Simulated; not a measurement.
Starting geometry of a relaxation of a model of amorphous Si40O50N20 on silicon (001), as a machine-learned potential (CHGNet) left it. It is a model cell: composition and starting density were chosen by hand.

```
N10O25Si56
1.0
   10.94000     0.00000     0.00000
    0.00000    10.94000     0.00000
    0.00000     0.00000    26.11594
Si O N
112 50 20
Direct
  0.15152   0.17367   0.01251
  0.33500   0.30972   0.01750
  0.09651   0.63757   0.00003
  0.40553   0.92359   0.00838
  0.56246   0.07101   0.99812
  0.85655   0.37035   0.01905
  0.65109   0.63132   0.00915
  0.86736   0.87799   0.02457
  0.99238   0.24299   0.06465
  0.25492   0.01376   0.06001
  0.00791   0.75098   0.06753
  0.24335   0.47087   0.05899
  0.50347   0.23165   0.05834
  0.72690   0.00261   0.06188
  0.49802   0.75162   0.05266
  0.74714   0.50535   0.06863
  0.11739   0.36977   0.11751
  0.37655   0.12436   0.11787
  0.13329   0.88283   0.11472
  0.37067   0.62167   0.10724
  0.61910   0.37008   0.11454
  0.86411   0.12133   0.11581
  0.61691   0.86762   0.11500
  0.87882   0.62693   0.11867
  0.99849   0.00101   0.16817
  0.24796   0.24831   0.16979
  0.00171   0.50073   0.17038
  0.25285   0.74999   0.16613
  0.49861   0.99508   0.16961
  0.74579   0.24858   0.16891
  0.49391   0.49945   0.16446
  0.74907   0.75234   0.16884
  0.12368   0.12196   0.22271
  0.37497   0.37572   0.22028
  0.12898   0.62866   0.22133
  0.37332   0.87235   0.22219
  0.62466   0.12102   0.22213
  0.87449   0.37344   0.22099
  0.62098   0.62496   0.21833
  0.87558   0.87885   0.22252
  0.99808   0.24633   0.27526
  0.24914   0.99787   0.27630
  0.00617   0.75739   0.27447
  0.25528   0.50361   0.27398
  0.50007   0.24867   0.27289
  0.75006   0.00133   0.27772
  0.50089   0.74782   0.27434
  0.74878   0.50369   0.27027
  0.13251   0.37138   0.32411
  0.37589   0.12549   0.32653
  0.12735   0.87709   0.33318
  0.38124   0.62722   0.33007
  0.62735   0.37669   0.32258
  0.87366   0.12954   0.33266
  0.62517   0.86924   0.32842
  0.87262   0.63409   0.32155
  0.00000   0.00709   0.38704
  0.25498   0.25318   0.38012
  0.00411   0.50464   0.36623
  0.26933   0.74396   0.38974
  0.49169   0.98914   0.37821
  0.76000   0.27852   0.38045
  0.50974   0.49634   0.37727
  0.75542   0.74592   0.38256
  0.14631   0.12228   0.43628
  0.39266   0.36709   0.43040
  0.07497   0.62384   0.43045
  0.34909   0.90708   0.43730
  0.62521   0.19523   0.44127
  0.88194   0.43629   0.43401
  0.68811   0.56555   0.42396
  0.89340   0.85107   0.43897
  0.88156   0.08359   0.82258
  0.29193   0.92546   0.65398
  0.41417   0.68971   0.85024
  0.16940   0.73572   0.59067
  0.96651   0.84092   0.76622
  0.21747   0.83919   0.92674
  0.99646   0.27185   0.51926
  0.95610   0.92649   0.91737
  0.69480   0.52478   0.77368
  0.28338   0.67160   0.69059
  0.38038   0.47663   0.79242
  0.16816   0.35383   0.96177
  0.40836   0.12979   0.61185
  0.67576   0.15078   0.78847
  0.56903   0.35383   0.58071
  0.02882   0.53780   0.53662
  0.71606   0.45628   0.92689
  0.28635   0.57307   0.49727
  0.53371   0.84935   0.81364
  0.54009   0.00657   0.70627
  0.93343   0.52222   0.84541
  0.41145   0.89267   0.55496
  0.31165   0.29768   0.89000
  0.90630   0.77926   0.55799
  0.03137   0.33010   0.63422
  0.15922   0.16405   0.65273
  0.64519   0.80520   0.71343
  0.01716   0.66705   0.68787
  0.76368   0.96994   0.62772
  0.55056   0.53850   0.53395
  0.18241   0.34515   0.73107
  0.63289   0.74438   0.60505
  0.86011   0.67210   0.93573
  0.04187   0.33209   0.84169
  0.17019   0.68582   0.82669
  0.50044   0.10122   0.87767
  0.54720   0.35408   0.83685
  0.76662   0.74067   0.77969
  0.75814   0.17768   0.54978
  0.02434   0.91629   0.64801
  0.42053   0.04177   0.56138
  0.11274   0.34502   0.78556
  0.27344   0.19184   0.61270
  0.09525   0.78570   0.79265
  0.10392   0.40984   0.68369
  0.63102   0.55644   0.48187
  0.71165   0.06038   0.58439
  0.88418   0.01685   0.87903
  0.90795   0.78871   0.90289
  0.50028   0.27380   0.45707
  0.90169   0.32225   0.47551
  0.30746   0.43034   0.47903
  0.53876   0.84211   0.58131
  0.95356   0.98653   0.78236
  0.10589   0.19680   0.49161
  0.17632   0.73108   0.96473
  0.86821   0.84553   0.50544
  0.78917   0.35328   0.96081
  0.68055   0.81886   0.82604
  0.49396   0.97148   0.84705
  0.71346   0.30719   0.57490
  0.63950   0.62249   0.57235
  0.29639   0.82447   0.69971
  0.58581   0.06218   0.41887
  0.77392   0.82013   0.59804
  0.92017   0.63056   0.56120
  0.01332   0.76023   0.43846
  0.41694   0.60754   0.52615
  0.64015   0.39088   0.88205
  0.50802   0.23785   0.61408
  0.90754   0.17393   0.55072
  0.10545   0.92957   0.90895
  0.36070   0.15621   0.88362
  0.06880   0.60147   0.85547
  0.57077   0.09403   0.93269
  0.24657   0.01599   0.45345
  0.33875   0.90395   0.94831
  0.58301   0.12931   0.73625
  0.75292   0.72439   0.97579
  0.96717   0.61238   0.97054
  0.25276   0.77240   0.87000
  0.69980   0.15918   0.49393
  0.21039   0.20478   0.71141
  0.90348   0.00397   0.64055
  0.96373   0.20625   0.83319
  0.93108   0.95936   0.97683
  0.40446   0.85760   0.49518
  0.61627   0.53619   0.95992
  0.61349   0.70952   0.66495
  0.31254   0.41685   0.74163
  0.29196   0.84332   0.59370
  0.03444   0.38932   0.56389
  0.03307   0.83179   0.59053
  0.57314   0.19825   0.83381
  0.99775   0.82525   0.70052
  0.15678   0.66439   0.64971
  0.33270   0.34835   0.95197
  0.38950   0.37809   0.84431
  0.82354   0.55147   0.89695
  0.66776   0.94266   0.67555
  0.16250   0.49559   0.00004
  0.23147   0.64479   0.44165
  0.54524   0.45928   0.78559
  0.99693   0.53142   0.47300
  0.15298   0.32649   0.89102
  0.52575   0.87875   0.74630
  0.15276   0.00514   0.65432
  0.41716   0.02729   0.66333
  0.31033   0.61713   0.80639
  0.17109   0.61718   0.54414
```

The numbers are results of PBE, scalar-relativistic without spin-orbit coupling (plane waves to 420 eV, PAW), not measurements. Sampling: the zone centre alone; Fermi-Dirac width 0.05 eV; no spin polarisation. The cell may change along c alone.

Bonds are counted up to Si-Si 2.60 Å, Si-O 2.04 Å, Si-N 2.10 Å, O-O 1.58 Å, O-N 1.64 Å, N-N 1.70 Å. Two cations that share two anions don't count as bonded, nor two that share one unless they lie closer than Si-Si 2.38 Å.

Q: What does the relaxation do?

A: The energy falls by 44 meV/atom in 25 steps, and the largest force component goes from 1.98 to 0.026 eV/Å. The calculation finished and met its thresholds. The volume changes by -3.5 %, to 3015.5 Å³ (the energy change holds a step of up to some meV/atom where a fresh plane-wave basis is taken at the new cell). Stress components of up to 1.3 GPa stay. Mean coordination at one set of cut-offs (Si-Si bonds count too; crystal and film together): Si 3.88 to 3.92, O 2.02 to 2.06, N 3.00 to 3.00. A later run seeded with moments kept them and lay lower, so this end isn't the lowest state found.

Q: How do the atoms move (Å, apart from the cell's own change and a common shift)?

A: 
```json
[
 {"atom": "Si81", "dx": "-0.45", "dy": "-1.17", "dz": "-1.10"},
 {"atom": "Si87", "dx": "0.33", "dy": "0.07", "dz": "1.07"},
 {"atom": "Si100", "dx": "0.70", "dy": "0.17", "dz": "0.65"},
 {"atom": "Si6", "dx": "0.47", "dy": "0.14", "dz": "-0.65"},
 {"atom": "O118", "dx": "0.00", "dy": "-0.76", "dz": "0.23"},
 {"atom": "O133", "dx": "0.24", "dy": "0.00", "dz": "0.62"},
 {"atom": "Si82", "dx": "0.61", "dy": "0.04", "dz": "0.25"},
 {"atom": "O116", "dx": "-0.04", "dy": "0.57", "dz": "0.21"},
 {"atom": "Si86", "dx": "-0.07", "dy": "0.55", "dz": "-0.24"},
 {"atom": "O157", "dx": "-0.32", "dy": "0.40", "dz": "-0.32"},
 {"atom": "Si93", "dx": "-0.27", "dy": "0.42", "dz": "-0.29"},
 {"atom": "O141", "dx": "-0.32", "dy": "0.44", "dz": "-0.18"},
 {"atom": "O114", "dx": "-0.22", "dy": "0.47", "dz": "-0.15"},
 {"atom": "Si84", "dx": "-0.48", "dy": "0.18", "dz": "-0.11"},
 {"atom": "O154", "dx": "-0.20", "dy": "0.35", "dz": "0.32"},
 {"atom": "O126", "dx": "-0.21", "dy": "0.36", "dz": "-0.27"},
 {"atom": "N168", "dx": "0.32", "dy": "-0.05", "dz": "0.37"},
 {"atom": "Si106", "dx": "-0.28", "dy": "0.34", "dz": "-0.17"},
 {"atom": "N175", "dx": "-0.28", "dy": "-0.10", "dz": "-0.37"},
 {"atom": "O152", "dx": "0.10", "dy": "0.28", "dz": "-0.36"},
 {"atom": "Si107", "dx": "-0.16", "dy": "0.16", "dz": "-0.40"},
 {"atom": "O162", "dx": "-0.24", "dy": "0.08", "dz": "-0.36"},
 {"atom": "N169", "dx": "-0.42", "dy": "0.06", "dz": "-0.04"},
 {"atom": "Si102", "dx": "0.12", "dy": "-0.24", "dz": "0.33"},
 {"atom": "N181", "dx": "-0.09", "dy": "0.14", "dz": "-0.38"},
 {"atom": "Si16", "dx": "0.35", "dy": "-0.05", "dz": "-0.23"},
 {"atom": "O146", "dx": "-0.19", "dy": "0.21", "dz": "-0.30"},
 {"atom": "Si73", "dx": "-0.19", "dy": "0.31", "dz": "-0.19"},
 {"atom": "Si110", "dx": "0.28", "dy": "0.00", "dz": "0.29"},
 {"atom": "N171", "dx": "-0.17", "dy": "0.31", "dz": "-0.18"},
 {"atom": "O121", "dx": "-0.12", "dy": "0.26", "dz": "-0.28"},
 {"atom": "O117", "dx": "-0.30", "dy": "-0.05", "dz": "-0.25"},
 {"atom": "N177", "dx": "-0.32", "dy": "0.18", "dz": "-0.15"},
 {"atom": "O135", "dx": "0.16", "dy": "0.03", "dz": "0.35"},
 {"atom": "Si71", "dx": "0.01", "dy": "-0.31", "dz": "0.23"},
 {"atom": "O120", "dx": "0.11", "dy": "0.33", "dz": "-0.13"},
 {"atom": "O155", "dx": "-0.35", "dy": "0.05", "dz": "0.10"},
 {"atom": "N163", "dx": "0.21", "dy": "-0.20", "dz": "0.22"},
 {"atom": "Si83", "dx": "-0.20", "dy": "0.03", "dz": "-0.31"},
 {"atom": "Si76", "dx": "0.21", "dy": "-0.19", "dz": "0.23"},
 {"atom": "Si109", "dx": "-0.28", "dy": "0.17", "dz": "-0.14"},
 {"atom": "O151", "dx": "0.18", "dy": "0.29", "dz": "0.10"},
 {"atom": "N170", "dx": "-0.28", "dy": "0.13", "dz": "-0.17"},
 {"atom": "O130", "dx": "-0.11", "dy": "0.14", "dz": "-0.30"},
 {"atom": "Si89", "dx": "-0.11", "dy": "0.24", "dz": "-0.21"},
 {"atom": "Si77", "dx": "-0.06", "dy": "0.32", "dz": "0.07"},
 {"atom": "Si97", "dx": "0.11", "dy": "-0.22", "dz": "-0.23"},
 {"atom": "N165", "dx": "0.22", "dy": "-0.22", "dz": "0.12"},
 {"atom": "O131", "dx": "-0.02", "dy": "-0.29", "dz": "0.15"},
 {"atom": "Si95", "dx": "-0.28", "dy": "0.12", "dz": "-0.11"},
 {"atom": "Si105", "dx": "-0.01", "dy": "0.26", "dz": "-0.19"},
 {"atom": "Si99", "dx": "0.28", "dy": "-0.13", "dz": "0.10"},
 {"atom": "Si103", "dx": "-0.25", "dy": "0.12", "dz": "-0.15"},
 {"atom": "Si64", "dx": "-0.11", "dy": "-0.16", "dz": "0.25"},
 {"atom": "O161", "dx": "0.27", "dy": "-0.13", "dz": "0.07"},
 {"atom": "N172", "dx": "0.25", "dy": "-0.14", "dz": "0.11"},
 {"atom": "Si111", "dx": "-0.02", "dy": "0.11", "dz": "0.28"},
 {"atom": "O160", "dx": "0.06", "dy": "0.29", "dz": "-0.03"},
 {"atom": "N178", "dx": "0.25", "dy": "-0.13", "dz": "0.08"},
 {"atom": "N182", "dx": "0.14", "dy": "-0.17", "dz": "0.19"},
 {"atom": "Si74", "dx": "0.16", "dy": "-0.12", "dz": "0.20"},
 {"atom": "O136", "dx": "0.19", "dy": "-0.04", "dz": "0.19"},
 {"atom": "Si96", "dx": "0.19", "dy": "-0.16", "dz": "0.11"},
 {"atom": "O140", "dx": "0.15", "dy": "-0.15", "dz": "0.16"},
 {"atom": "Si80", "dx": "0.02", "dy": "0.19", "dz": "-0.18"},
 {"atom": "Si21", "dx": "0.13", "dy": "0.02", "dz": "-0.22"},
 {"atom": "N176", "dx": "0.17", "dy": "-0.18", "dz": "0.06"},
 {"atom": "Si72", "dx": "0.13", "dy": "-0.21", "dz": "0.03"},
 {"atom": "O129", "dx": "0.18", "dy": "-0.17", "dz": "0.04"},
 {"atom": "O138", "dx": "0.11", "dy": "-0.16", "dz": "0.14"},
 {"atom": "N166", "dx": "-0.08", "dy": "0.22", "dz": "-0.06"},
 {"atom": "N173", "dx": "-0.18", "dy": "0.12", "dz": "0.09"},
 {"atom": "Si92", "dx": "0.17", "dy": "-0.16", "dz": "0.04"},
 {"atom": "O137", "dx": "0.21", "dy": "-0.07", "dz": "0.05"},
 {"atom": "O139", "dx": "0.18", "dy": "-0.13", "dz": "-0.05"},
 {"atom": "Si51", "dx": "-0.05", "dy": "-0.15", "dz": "0.16"},
 {"atom": "N179", "dx": "0.14", "dy": "-0.12", "dz": "0.12"},
 {"atom": "O128", "dx": "0.11", "dy": "0.17", "dz": "0.09"},
 {"atom": "O122", "dx": "-0.15", "dy": "-0.16", "dz": "0.00"},
 {"atom": "O134", "dx": "0.21", "dy": "-0.01", "dz": "-0.05"},
 {"atom": "Si61", "dx": "0.11", "dy": "0.07", "dz": "0.17"},
 {"atom": "O149", "dx": "0.10", "dy": "-0.01", "dz": "-0.19"},
 {"atom": "O147", "dx": "-0.08", "dy": "0.20", "dz": "0.01"},
 {"atom": "Si8", "dx": "-0.13", "dy": "-0.10", "dz": "-0.14"},
 {"atom": "O115", "dx": "0.15", "dy": "-0.02", "dz": "0.15"},
 {"atom": "O124", "dx": "0.05", "dy": "-0.11", "dz": "0.18"},
 {"atom": "Si98", "dx": "0.13", "dy": "-0.15", "dz": "0.07"},
 {"atom": "Si67", "dx": "0.13", "dy": "-0.16", "dz": "0.02"},
 {"atom": "O156", "dx": "0.20", "dy": "-0.04", "dz": "-0.04"},
 {"atom": "O132", "dx": "0.18", "dy": "0.10", "dz": "0.00"},
 {"atom": "Si88", "dx": "0.13", "dy": "-0.11", "dz": "0.11"},
 {"atom": "Si108", "dx": "-0.07", "dy": "0.17", "dz": "-0.09"},
 {"atom": "Si101", "dx": "0.18", "dy": "-0.08", "dz": "0.03"},
 {"atom": "N180", "dx": "0.14", "dy": "-0.12", "dz": "0.07"},
 {"atom": "Si90", "dx": "0.12", "dy": "-0.07", "dz": "0.13"},
 {"atom": "Si9", "dx": "-0.17", "dy": "0.07", "dz": "-0.05"},
 {"atom": "O125", "dx": "0.18", "dy": "-0.05", "dz": "0.00"},
 {"atom": "Si104", "dx": "0.18", "dy": "-0.05", "dz": "0.02"},
 {"atom": "Si1", "dx": "-0.02", "dy": "0.10", "dz": "0.16"},
 {"atom": "Si31", "dx": "0.01", "dy": "-0.02", "dz": "-0.18"},
 {"atom": "O145", "dx": "-0.09", "dy": "0.13", "dz": "-0.07"},
 {"atom": "Si94", "dx": "0.11", "dy": "-0.10", "dz": "0.10"},
 {"atom": "Si85", "dx": "0.15", "dy": "-0.08", "dz": "0.05"},
 {"atom": "Si56", "dx": "-0.15", "dy": "-0.08", "dz": "0.04"},
 {"atom": "Si112", "dx": "0.13", "dy": "-0.10", "dz": "0.05"},
 {"atom": "Si57", "dx": "-0.08", "dy": "-0.09", "dz": "0.13"},
 {"atom": "Si53", "dx": "-0.11", "dy": "-0.12", "dz": "-0.02"},
 {"atom": "Si3", "dx": "-0.06", "dy": "0.14", "dz": "-0.06"},
 {"atom": "O158", "dx": "-0.13", "dy": "-0.04", "dz": "-0.10"},
 {"atom": "Si75", "dx": "-0.16", "dy": "-0.05", "dz": "0.00"},
 {"atom": "O148", "dx": "0.00", "dy": "-0.12", "dz": "0.12"},
 {"atom": "Si55", "dx": "0.00", "dy": "-0.08", "dz": "0.14"},
 {"atom": "O153", "dx": "-0.04", "dy": "-0.09", "dz": "-0.13"},
 {"atom": "N174", "dx": "0.11", "dy": "-0.09", "dz": "0.07"},
 {"atom": "Si42", "dx": "-0.06", "dy": "-0.11", "dz": "0.10"},
 {"atom": "Si14", "dx": "-0.10", "dy": "-0.02", "dz": "-0.12"},
 {"atom": "Si7", "dx": "0.08", "dy": "0.11", "dz": "0.08"},
 {"atom": "Si48", "dx": "-0.13", "dy": "-0.08", "dz": "0.00"},
 {"atom": "O119", "dx": "0.05", "dy": "-0.01", "dz": "0.14"},
 {"atom": "N164", "dx": "-0.01", "dy": "-0.15", "dz": "0.01"},
 {"atom": "O123", "dx": "-0.03", "dy": "-0.11", "dz": "-0.09"},
 {"atom": "Si65", "dx": "0.00", "dy": "-0.14", "dz": "0.05"},
 {"atom": "Si69", "dx": "-0.01", "dy": "0.06", "dz": "0.13"},
 {"atom": "O127", "dx": "-0.02", "dy": "-0.14", "dz": "0.04"},
 {"atom": "Si78", "dx": "0.02", "dy": "0.03", "dz": "-0.14"},
 {"atom": "O150", "dx": "0.09", "dy": "-0.09", "dz": "-0.06"},
 {"atom": "Si79", "dx": "-0.07", "dy": "-0.10", "dz": "-0.06"},
 {"atom": "O142", "dx": "0.12", "dy": "-0.07", "dz": "0.00"},
 {"atom": "Si45", "dx": "-0.09", "dy": "-0.06", "dz": "-0.08"},
 {"atom": "Si66", "dx": "-0.06", "dy": "-0.08", "dz": "0.09"},
 {"atom": "Si54", "dx": "-0.06", "dy": "-0.04", "dz": "0.11"},
 {"atom": "Si4", "dx": "-0.06", "dy": "-0.02", "dz": "-0.11"},
 {"atom": "O159", "dx": "0.00", "dy": "-0.12", "dz": "0.05"},
 {"atom": "Si22", "dx": "-0.07", "dy": "-0.05", "dz": "-0.10"},
 {"atom": "Si17", "dx": "-0.12", "dy": "0.01", "dz": "0.01"},
 {"atom": "Si43", "dx": "-0.09", "dy": "-0.04", "dz": "0.08"},
 {"atom": "Si59", "dx": "0.00", "dy": "-0.02", "dz": "-0.12"},
 {"atom": "Si34", "dx": "-0.02", "dy": "-0.01", "dz": "-0.12"},
 {"atom": "N167", "dx": "0.01", "dy": "-0.07", "dz": "0.10"},
 {"atom": "Si91", "dx": "0.02", "dy": "-0.03", "dz": "0.12"},
 {"atom": "Si27", "dx": "-0.03", "dy": "-0.01", "dz": "0.12"},
 {"atom": "Si10", "dx": "-0.09", "dy": "-0.05", "dz": "-0.06"},
 {"atom": "Si63", "dx": "0.01", "dy": "-0.08", "dz": "0.09"},
 {"atom": "Si20", "dx": "-0.09", "dy": "0.01", "dz": "-0.07"},
 {"atom": "Si26", "dx": "-0.09", "dy": "-0.03", "dz": "-0.04"},
 {"atom": "Si39", "dx": "-0.05", "dy": "-0.05", "dz": "-0.08"},
 {"atom": "Si2", "dx": "-0.08", "dy": "0.03", "dz": "-0.05"},
 {"atom": "Si41", "dx": "-0.05", "dy": "-0.08", "dz": "0.03"},
 {"atom": "Si58", "dx": "-0.05", "dy": "-0.07", "dz": "0.04"},
 {"atom": "Si49", "dx": "0.00", "dy": "-0.08", "dz": "-0.06"},
 {"atom": "Si46", "dx": "-0.02", "dy": "-0.04", "dz": "0.08"},
 {"atom": "Si11", "dx": "-0.09", "dy": "0.02", "dz": "0.01"},
 {"atom": "Si60", "dx": "0.08", "dy": "-0.02", "dz": "0.05"},
 {"atom": "Si35", "dx": "-0.02", "dy": "-0.01", "dz": "0.09"},
 {"atom": "Si13", "dx": "-0.02", "dy": "0.05", "dz": "-0.08"},
 {"atom": "Si23", "dx": "-0.08", "dy": "0.02", "dz": "-0.03"},
 {"atom": "Si68", "dx": "0.06", "dy": "0.00", "dz": "0.07"},
 {"atom": "Si52", "dx": "0.07", "dy": "-0.05", "dz": "0.02"},
 {"atom": "O144", "dx": "0.03", "dy": "0.08", "dz": "-0.02"},
 {"atom": "Si33", "dx": "-0.04", "dy": "-0.07", "dz": "0.02"},
 {"atom": "Si38", "dx": "-0.05", "dy": "-0.05", "dz": "0.04"},
 {"atom": "Si25", "dx": "-0.07", "dy": "-0.02", "dz": "-0.04"},
 {"atom": "Si18", "dx": "-0.05", "dy": "0.00", "dz": "-0.07"},
 {"atom": "O113", "dx": "0.03", "dy": "-0.08", "dz": "0.00"},
 {"atom": "Si70", "dx": "0.08", "dy": "0.01", "dz": "-0.03"},
 {"atom": "Si15", "dx": "-0.07", "dy": "0.02", "dz": "-0.03"},
 {"atom": "Si29", "dx": "-0.07", "dy": "0.00", "dz": "0.00"},
 {"atom": "O143", "dx": "-0.03", "dy": "-0.03", "dz": "0.06"},
 {"atom": "Si5", "dx": "-0.05", "dy": "0.05", "dz": "-0.01"},
 {"atom": "Si44", "dx": "0.06", "dy": "-0.04", "dz": "0.01"},
 {"atom": "Si12", "dx": "-0.06", "dy": "0.03", "dz": "0.01"},
 {"atom": "Si50", "dx": "0.00", "dy": "-0.05", "dz": "0.04"},
 {"atom": "Si19", "dx": "-0.07", "dy": "0.00", "dz": "-0.01"},
 {"atom": "Si30", "dx": "-0.04", "dy": "-0.02", "dz": "-0.05"},
 {"atom": "Si62", "dx": "-0.03", "dy": "0.05", "dz": "0.03"},
 {"atom": "Si24", "dx": "0.00", "dy": "-0.01", "dz": "0.06"},
 {"atom": "Si36", "dx": "-0.03", "dy": "-0.03", "dz": "0.04"},
 {"atom": "Si37", "dx": "-0.02", "dy": "-0.05", "dz": "0.00"},
 {"atom": "Si40", "dx": "-0.04", "dy": "-0.01", "dz": "0.02"},
 {"atom": "Si32", "dx": "-0.04", "dy": "0.01", "dz": "-0.01"},
 {"atom": "Si47", "dx": "0.03", "dy": "-0.03", "dz": "0.00"},
 {"atom": "Si28", "dx": "-0.03", "dy": "-0.02", "dz": "0.00"}
]
```
